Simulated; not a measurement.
SiH3 on the 1x1 (110) surface of 3C silicon carbide (cut with top plane C + Si), one in a 2x2 cell, energies for each (54.3 Å²). Energies are against SiH4(g) − ½ H2(g), without zero-point or thermal terms; each row is named by its start. No converged result for: 3 more starts.

Host crystal: 3C silicon carbide, with a band gap (PBE, scalar-relativistic without spin-orbit coupling).

Calculation: PBE (plane waves to 420 eV, PAW).

Slab: 52 atoms, 7.7 Å thick at the start under the adsorbate (thin: gaps and levels are the slab's own); k 3x3x1, smearing 0.01 eV, dipole-corrected; 24 atoms held, the rest relaxed; each run with such symmetry as its start has; spin-polarised, no spin-orbit, no U, no dispersion correction.

A negative adsorption energy means that the adsorbate is more stable on the surface than in its reference. Starts that drift may end in the same place. Heights count from the host atoms within 0.3 Å of the top one.

| starting site | E_ads (eV) | height (Å) | nearest host atom (Å) | bonded to | change of the vacuum step (eV) | lateral drift (Å) | moment (μB) |
|---|---|---|---|---|---|---|---|
| top C | -1.23 | 1.65 | C 1.87 | C | -1.24 | 1.1 | 0.0 |
| top Si | -0.06 | 2.30 | Si 2.36 | Si | -0.01 | 1.1 | 1.0 |
| over Si at depth 1.5 Å | -1.23 | 1.65 | C 1.87 | C | -1.24 | 0.0 | 0.0 |
| over C at depth 1.5 Å | -0.06 | 2.28 | Si 2.37 | Si | -0.01 | 0.3 | 1.0 |
